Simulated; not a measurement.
**Amorphous silicon carbide (Si24C40)**

It comes from a melt-quench run on a machine-learned potential (CHGNet), relaxed afterwards by DFT. The hot cell started wider than the set density and was brought back towards it in steps. It is the lowest in DFT energy of 2 quenches. It is a model cell: composition and starting density were chosen by hand, and all elements were melted together. No dispersion term was used. It was annealed in between by ab initio MD, 121 steps of 1.5 fs from 1925 K.

All values below come from PBE, scalar-relativistic without spin-orbit coupling (plane waves to 420 eV, PAW). Geometry, pressure, stress and energy are those of the PBE run. Its sampling: a 2×2×2 Γ-centred mesh; Fermi-Dirac width 0.05 eV; no spin polarisation. The levels at the Fermi energy are partly filled. A closed spacing in one fast-quenched cell at PBE doesn't show the material to be a metal.

```json
{
  "number_of_atoms_in_the_cell": "64",
  "Density (held, not predicted)": "2.77 g/cm³",
  "volume_per_atom": "10.80 Å³",
  "Pressure on a 2×2×2 Γ-centred mesh": "-4.65 GPa",
  "Largest force and stress component on that mesh (the relaxation ran on one k-point at (1/4, 1/4, 1/4))": "0.27 eV/Å and 13.9 GPa",
  "Energy relative to 6H silicon carbide + graphite (lowest mix at this level among the phases computed, not always the ambient ones)": "705 meV/atom",
  "Gap on a 2×2×2 Γ-centred mesh (PBE)": "within the smearing (under twice its width)"
}
```

Bonds are counted up to Si-Si 2.66 Å, Si-C 2.26 Å, C-C 1.83 Å.

```json
{
  "Mean coordination of Si": "4.25 (1 with 3, 17 with 4, 5 with 5, 1 with 6)",
  "Mean coordination of C": "3.65 (1 with 2, 12 with 3, 27 with 4)",
  "Mean Si-C bond": "1.936 Å (spread 0.069 Å, 82 counted)",
  "Mean C-C bond": "1.524 Å (spread 0.091 Å, 32 counted)"
}
```

Its density started from a set value of 2.77 g/cm³. The quench (nominally 430 K/ps over its main leg) was far faster than any real one, so the model tends to hold more defects than a real film. A cell of this size samples the disorder only roughly. The volume was held where the preparation left it, at a PBE pressure of -4.7 GPa (tension). Stress components on the final sampling reach 13.9 GPa. On a 2×2×2 Γ-centred mesh force components of up to 0.27 eV/Å stay, since the relaxation ran on one k-point at (1/4, 1/4, 1/4).
